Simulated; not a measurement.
Input and report of a finite-temperature phonon run (PBE). The cell was generated from a structure type, relaxed within its symmetry, and need not be the phase found at ambient conditions. Spin-orbit coupling is not included. The cell is fixed at its relaxed static size. Melting and transitions to other phases are not modelled.

Input:
```yaml
crystal:
  lattice:
    - [5.910074627, 0.0, 0.0]
    - [0.0, 5.910074627, 0.0]
    - [0.0, 0.0, 5.910074627]
  atoms:
    - { symbol: Cs, position: [0.0, 0.0, 0.0] }
    - { symbol: Sn, position: [0.5, 0.5, 0.5] }
    - { symbol: Br, position: [0.0, 0.5, 0.5] }
    - { symbol: Br, position: [0.5, 0.5, 0.0] }
    - { symbol: Br, position: [0.5, 0.0, 0.5] }
kpoints:
  mp_grid: { grid: [4, 4, 4] }
hamiltonian:
  xc: pbe
  pseudopotentials: { kind: paw }
scf:
  occupations: { method: fixed }
phonons:
  supercell: [2, 2, 2]
  self_consistent:
    temperatures: [300, 600]
    max_frequency_error: 3.0
    max_frames: 240
checkpoint:
  write: run
output:
  stress: true
```

```
--- Phonons at temperature: the self-consistent harmonic approximation ---
  40 frames of 40 atoms (2×2×2 cells), in populations of 8, 8, 8 at 600 K and 8, 8 at 300 K: nothing lacks frames
  of 40 their SCF's own steps read whether they stand on a minimum of the electronic energy; no probe, look outside the group or whole filling of a shell is made of a frame, whatever scf.lower_state_search; one on another minimum than the …
  at 300 K
    the largest error of a frequency is 0.19 times what was asked for; the fitted model misses 5.7 % of the forces, every mode counted alike and far frames for less, of frames that it was not fitted to; the frames count as 16.2 of this …
    softest of the free energy's second derivatives: -7.32 ± 1.88 cm⁻¹ at q 0.5000 0.0000 0.5000; ahead of this temperature's last population -7.35
    the free energy falls along one of these modes: the crystal does not stand in this phase at this temperature
    the ions' mean positions are those at rest
    free energy -20051.276829 ± 0.000385 eV a cell, of which vibrations -0.584151; entropy 292.450 ± 0.132 J/(mol·K) of cells
      by the supercell's own 117 modes alone, which lack the rigid motions: not to be laid beside figures on a mesh. There are none: the force constants hold no dipole–dipole term between the supercell's wave vectors
      the supercell's own free energy is the best Gaussian's, an upper bound on the crystal's: what lies beyond it on the fitted surface stands below, to be added
    pressure 0.4818 ± 0.0091 GPa; at rest 0.0017, so that the ions' motion makes +0.4801
      stress (GPa, positive in compression): xx 0.4818 ± 0.0091, yy 0.4818 ± 0.0091, zz 0.4818 ± 0.0091, yz 0.0000 ± 0.0000, xz 0.0000 ± 0.0000, xy -0.0000 ± 0.0000
      by the supercell's own 117 modes alone, which lack the rigid motions: in the warmth about 1/40 of what the motion makes, which no ± holds; not to be laid beside figures on a mesh
    beyond the Gaussian, in the hollow that it stands in and those that the ions reach from there, by exact statistics on the surface that is fitted to the frames (rings of 2 beads):
      15 configuration(s) of the rings are solved and fitted beside the frames
      free energy -0.040335 ± 0.004100 eV a cell
      leaving out a pair of frames, or group of many, changes the fitted energy by up to 0.16 k_B T, T the rings' temperature (one standard deviation); of these ± those of the frequencies lack the bias that few frames leave, and those of …
      pressure +0.0290 ± 0.0161 GPa; with it, by the rings' own mean, 0.5110 ± 0.0177, so that the ions' motion makes +0.5092: by the supercell's own 117 modes alone, as the Gaussian's
      mean square displacement, over the three axes, of site 4 from 0, Br, the most changed: 0.36336 ± 0.00544 Å², of which +0.18026 beyond the Gaussian's
      softest frequency by how far the rings' centres move (above zero always: no sign of whether the crystal stands): 9.87 ± 0.22 cm⁻¹ at q 0.5000 0.5000 0.0000
    frequencies (cm⁻¹; below zero: imaginary; ±: error) of the harmonic crystal, of the Gaussian, of the free energy's second derivatives, each in its own ascending order
      q 0.0000 0.0000 0.0000
           -35.13       36.03 ±  0.17       31.27 ±  0.35
           -35.13       36.03 ±  0.17       31.27 ±  0.35
           -35.13       36.03 ±  0.17       31.27 ±  0.35
            11.36       39.59 ±  0.16       33.19 ±  0.67
            11.36       39.59 ±  0.16       33.19 ±  0.67
            11.36       39.59 ±  0.16       33.19 ±  0.67
            21.54       53.28 ±  0.46       49.32 ±  0.62
            21.54       53.28 ±  0.46       49.32 ±  0.62
            21.54       53.28 ±  0.46       49.32 ±  0.62
            40.05       65.14 ±  0.50       55.79 ±  1.08
            40.05       65.14 ±  0.50       55.79 ±  1.08
            40.05       65.14 ±  0.50       55.79 ±  1.08
      q 0.0000 0.0000 0.5000, and 2 like it
           -28.26       27.25 ±  0.09       22.83 ±  0.47
           -28.26       27.25 ±  0.09       22.83 ±  0.47
            13.95       29.34 ±  0.10       23.46 ±  0.47
            13.95       29.34 ±  0.10       23.46 ±  0.47
            17.31       43.54 ±  0.33       37.05 ±  0.82
            17.31       45.45 ±  0.16       38.29 ±  2.09
            30.92       45.59 ±  0.19       38.85 ±  0.96
            33.42       45.59 ±  0.19       38.85 ±  0.96
            33.42       48.30 ±  0.31       42.77 ±  0.59
            36.68       49.90 ±  0.27       45.50 ±  0.58
            38.48       49.90 ±  0.27       45.50 ±  0.58
            41.41       66.49 ±  0.55       57.47 ±  1.08
            41.41       66.49 ±  0.55       57.47 ±  1.08
           112.86      115.71 ±  0.61      107.18 ±  1.25
           139.72      140.09 ±  0.71      129.99 ±  1.10
      q 0.0000 0.5000 0.5000, and 2 like it
           -24.91       16.40 ±  0.18       -7.32 ±  1.88
           -22.87       31.17 ±  0.12       21.90 ±  0.76
            15.44       33.19 ±  0.12       27.07 ±  0.67
            16.26       33.19 ±  0.12       27.07 ±  0.67
            16.26       41.22 ±  0.29       38.33 ±  0.63
            33.40       44.75 ±  0.22       38.33 ±  0.63
            33.40       44.75 ±  0.22       38.83 ±  0.76
            34.32       45.00 ±  0.12       39.01 ±  0.32
            34.32       45.00 ±  0.12       39.01 ±  0.32
            41.54       66.62 ±  0.30       58.44 ±  1.27
            58.65       67.18 ±  0.49       61.71 ±  0.53
           111.71      113.10 ±  0.40      104.29 ±  0.85
           111.71      113.10 ±  0.40      104.29 ±  0.85
           119.18      120.41 ±  0.30      110.93 ±  0.97
           145.15      145.63 ±  0.31      134.76 ±  0.77
      q 0.5000 0.5000 0.5000
           -25.05       16.18 ±  0.17       -6.27 ±  1.52
           -25.05       16.18 ±  0.17       -6.27 ±  1.52
```

Cost: very roughly 4 core-hours.

The program is a first-principles code.
